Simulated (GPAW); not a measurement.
## A self-consistent single point of NiO (Fm-3m, 4 atoms in the cell) with GPAW

Computed with PBE, GPAW PAW datasets PBE (gpaw-data 1.0.1) (plane waves; GPAW).

Input:

```python
from ase import Atoms
from ase.units import GPa
from gpaw import GPAW

atoms = Atoms(['Ni', 'Ni', 'O', 'O'],
              cell=[[4.281574, 2.140787, 2.140787],
                    [2.140787, 4.281574, 2.140787],
                    [2.140787, 2.140787, 4.281574]],
              scaled_positions=[[0.000000, 0.000000, 0.000000],
                                [0.500000, 0.500000, 0.500000],
                                [0.250000, 0.250000, 0.250000],
                                [0.750000, 0.750000, 0.750000]],
              pbc=True)

atoms.set_initial_magnetic_moments([2.0, -2.0, 0.0, 0.0])

calc = GPAW(spinpol=True,
            mode={'name': 'pw', 'ecut': 950},
            xc='PBE',
            kpts=(7, 7, 7),
            occupations={'name': 'fermi-dirac', 'width': 0.05},
            nbands=-8,
            convergence={'density': 1e-05, 'bands': -6},
            symmetry={'symmorphic': False, 'tolerance': 0.0005},
            maxiter=150)

atoms.calc = calc

energy = atoms.get_potential_energy()
print('Energy (eV):', round(energy, 6))
forces = atoms.get_forces()
print('Forces (eV/Ang):')
print(forces.round(5))
stress = atoms.get_stress()
print('Stress (GPa, Voigt):', (stress / GPa).round(4))
```

The program printed (abridged):

```
Input parameters:
  convergence: {bands: -6,
                density: 1e-05}
  kpts: [7 7 7]
  maxiter: 150
  mode: {ecut: 950,
         name: pw}
  nbands: -8
  occupations: {name: fermi-dirac,
                width: 0.05}
  spinpol: True
  symmetry: {symmorphic: False,
             tolerance: 0.0005}
  xc: PBE

species:
  Ni:
    name: Nickel
    Z: 28.0
    valence: 16
    core: 12
    charge: 0.0
    file: Ni.PBE.gz

    # Using partial waves for Ni as LCAO basis

  O:
    name: Oxygen
    Z: 8.0
    valence: 6
    core: 2
    charge: 0.0
    file: O.PBE.gz

    # Using partial waves for O as LCAO basis

Reference energy: -86817.701497  # eV

Spin-polarized calculation.
Initial magnetic moment: 0.000000

Convergence criteria:
 Maximum [total energy] change in last 3 cyles: 0.0005 eV / valence electron
 Maximum integral of absolute [dens]ity change: 1e-05 electrons / valence electron
 Maximum integral of absolute [eigenst]ate change: 4e-08 eV^2 / valence electron
 Maximum number of scf [iter]ations: 150

Symmetries present (total): 12
Symmetries with fractional translations: 0
343 k-points: 7 x 7 x 7 Monkhorst-Pack grid
44 k-points in the irreducible part of the Brillouin zone
       k-points in crystal coordinates                weights
   0:     0.00000000    0.00000000    0.00000000          1/343
   1:     0.14285714    0.00000000   -0.14285714          6/343
   2:     0.14285714    0.00000000    0.00000000          6/343
   [... 7 lines left out ...]
          ...
  43:     0.42857143    0.42857143    0.42857143          2/343

Wave functions: Plane wave expansion
  Cutoff energy: 950.000 eV
  Number of coefficients (min, max): 2589, 2634
  Pulay-stress correction: 0.000000 eV/Ang^3 (de/decut=0.000000)

Occupation numbers: Fermi-Dirac:
  width: 0.0500  # eV

Eigensolver

Densities:
  Coarse grid: 40*40*40 grid
  Fine grid: 80*80*80 grid
  Total Charge: 0.000000

Density mixing:
  Method: difference
  Backend: pulay
  Linear mixing parameter: 0.05
  old densities: 5
  Damping of long wavelength oscillations: 50

Hamiltonian:
  XC and Coulomb potentials evaluated on a 80*80*80 grid
  External potential:
    NoExternalPotential

XC parameters: PBE with 2 nearest neighbor stencil

Number of atoms: 4
Number of atomic orbitals: 32
Number of bands in calculation: 30
Number of valence electrons: 44
Bands to converge: 24

Density initialized from atomic densities
  30 bands from LCAO basis set

Atomic positions and initial magnetic moments

Positions:
   0 Ni     0.000000    0.000000    0.000000    ( 0.0000,  0.0000,  2.0000)
   1 Ni     4.281574    4.281574    4.281574    ( 0.0000,  0.0000, -2.0000)
   2 O      2.140787    2.140787    2.140787    ( 0.0000,  0.0000,  0.0000)
   3 O      6.422361    6.422361    6.422361    ( 0.0000,  0.0000,  0.0000)

Unit cell:
           periodic     x           y           z      points  spacing
  1. axis:    yes    4.281574    2.140787    2.140787    40     0.0645
  2. axis:    yes    2.140787    4.281574    2.140787    40     0.0645
  3. axis:    yes    2.140787    2.140787    4.281574    40     0.0645

  Lengths:   5.243836   5.243836   5.243836
  Angles:   33.557310  33.557310  33.557310

Effective grid spacing dv^(1/3) = 0.0850

     iter     time        total  log10-change:  magmom
                         energy   eigst   dens
iter:   1 --:--:--   -27.257912   +0.51           +0.0000
iter:   2 --:--:--   -27.865049   -0.34  -1.23    -0.0000
iter:   3 --:--:--   -27.225217   -0.88  -1.28    +0.0000
iter:   4 --:--:--   -27.228970   -1.65  -1.61    +0.0000
iter:   5 --:--:--   -27.319924   -1.84  -1.62    +0.0000
iter:   6 --:--:--   -27.222743   -2.28  -2.06    +0.0000
iter:   7 --:--:--   -27.195724   -2.66  -2.21    +0.0000
iter:   8 --:--:--   -27.196130   -4.22  -3.10    +0.0000
iter:   9 --:--:--   -27.197308c  -4.36  -3.10    -0.0000
iter:  10 --:--:--   -27.196016c  -4.08  -2.99    -0.0000
iter:  11 --:--:--   -27.195985c  -5.95  -3.82    +0.0000
iter:  12 --:--:--   -27.195985c  -7.33  -4.46    +0.0000
iter:  13 --:--:--   -27.195986c  -7.36  -4.60    +0.0000
iter:  14 --:--:--   -27.195987c  -7.32  -4.61    +0.0000
iter:  15 --:--:--   -27.195987c  -8.12c -4.75    +0.0000
iter:  16 --:--:--   -27.195987c  -7.90c -4.77    +0.0000
iter:  17 --:--:--   -27.195987c  -7.93c -4.65    +0.0000
iter:  18 --:--:--   -27.195987c  -7.82c -4.87    +0.0000
iter:  19 --:--:--   -27.195987c  -8.99c -5.43c   +0.0000

Converged after 19 iterations.

Dipole moment: (-0.000000, -0.000000, -0.000000) |e|*Ang

Total magnetic moment: (0.000000, 0.000000, 0.000000)
Local magnetic moments:
   0 Ni ( 0.000000,  0.000000,  1.418294)
   1 Ni ( 0.000000,  0.000000, -1.418294)
   2 O  ( 0.000000,  0.000000, -0.000000)
   3 O  ( 0.000000,  0.000000, -0.000000)

Energy contributions relative to reference atoms: (reference = -86817.701497)

Kinetic:        +39.544068
Potential:      -34.859753
External:        +0.000000
XC:             -32.455413
Entropy (-ST):   -0.000008
Local:           +0.575115
SIC:             +0.000000
--------------------------
Free energy:    -27.195991
Extrapolated:   -27.195987

Spin contamination: 1.541420 electrons
Showing only first 2 kpts
                      Up                     Down
 Kpt  Band  Eigenvalues  Occupancy  Eigenvalues  Occupancy
  0    20      6.01490    1.00000      6.01490    1.00000
  0    21      6.24215    1.00000      6.24215    1.00000
  0    22      8.16426    0.00000      8.16426    0.00000
  0    23      8.50648    0.00000      8.50648    0.00000

  1    20      6.31672    1.00000      6.31672    1.00000
  1    21      6.32060    1.00000      6.32060    1.00000
  1    22      8.00792    0.00000      8.00792    0.00000
  1    23      8.10452    0.00000      8.10452    0.00000

Fermi level: 7.05234

Gap: 1.037 eV
Transition (v -> c):
  (s=0, k=21, n=21, [0.43, -0.14, -0.14]) -> (s=1, k=19, n=22, [0.43, -0.29, -0.29])
Direct/indirect transitions are different
Direct gap: 1.092 eV
Transition at: (s=0->1, k=19, n=21, [0.43, -0.29, -0.29])
Energy (eV): -27.195987

Forces in eV/Ang:
  0 Ni    0.00000   -0.00000   -0.00000
  1 Ni    0.00000    0.00000    0.00000
  2 O    -0.00000   -0.00000   -0.00000
  3 O     0.00000    0.00000    0.00000

Stress tensor:
     0.049398     0.001282     0.001282
     0.001282     0.049398     0.001282
     0.001282     0.001282     0.049398
Stress (GPa, Voigt): [7.9144 7.9144 7.9144 0.2054 0.2054 0.2054]
```

The run converged in 19 iterations. GPAW prints stress with tension positive.

The starting cell has typed, rounded lattice constants, without a prior relaxation at this level. Its lattice was rescaled by a random factor within 2.5 % of one. The magnetic order is the one reached from the typed start; others were not searched systematically.

Cost on one core of a shared machine: roughly 4 min.
